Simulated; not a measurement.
Effect of isotropic strain +4.36 % on NbAs

Take NbAs (space group I4_1md, No. 109; a = 3.458 Å, c = 11.764 Å; relaxed with 0.1 eV smearing) as the base.

Modification: every lattice vector is stretched by 4.36 %; the atoms relax in the strained cell.

All numbers come from plane-wave PAW DFT at the r2SCAN level (unnamed code 500 eV), no spin-orbit coupling. Settings: 23×23×23 k-points, 0.1 eV Fermi–Dirac smearing.

| quantity | base | changed | shift |
|---|---|---|---|
| energy relative to the base (free energy F) | 0 meV/atom | +140 meV/atom | +140 meV/atom |
| pressure (mean of the normal stresses, compression positive) | 0.0 GPa | -16.6 GPa | -16.6 GPa |
| band gap | zero | zero | – |

Final structure:

```
NbAs
1.0
   -1.80461     1.80461     6.13830
    1.80461    -1.80461     6.13830
    1.80461     1.80461    -6.13830
Nb As
2 2
Direct
  0.99937   0.99937   0.00000
  0.74937   0.24937   0.50000
  0.41663   0.41663   0.00000
  0.16663   0.66663   0.50000
```

Whether these cells are dynamically stable was not tested. All final runs are without spin polarisation. NbAs is a known Weyl semimetal, so the zero gap of the base is a property of the material.
